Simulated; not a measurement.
# Zinc-blende BaS (model structure): properties by level of theory

| level (code) | lattice constant a (Å) | enthalpy of formation (eV/atom) |
|---|---|---|
| LDA | 6.867 | ___ |
| PBE | 7.037 | -1.904 |
| PBE-D3(BJ) | 6.969 | -1.907 |
| PBE-D4 | 6.969 | -1.909 |
| rVV10 | ___ | -1.914 |

The PBE-D4 relaxation started from the PBE-D3(BJ) cell and stopped there with 0.02 GPa of pressure left, so their equal lattice constants don't show that the two levels agree to the last digit. The enthalpies are static-lattice 0 K values against bcc Ba and α-S. With PBE-D4, a distance in a relaxed elemental reference lies near a switch of the dispersion term, which can move that cell and with it the PBE-D4 enthalpy.

Task: What belongs in the gaps?

Result: 
- LDA, enthalpy of formation (eV/atom): -1.873
- rVV10, lattice constant a (Å): 7.026

The program's density-functional and Hartree–Fock values are scalar-relativistic unless marked +SOC, with PAW data made under PBE.

A model structure was made by putting elements into a prototype or built by hand; it is no filed structure, need not be a known phase, and can be a saddle point held by its symmetry.
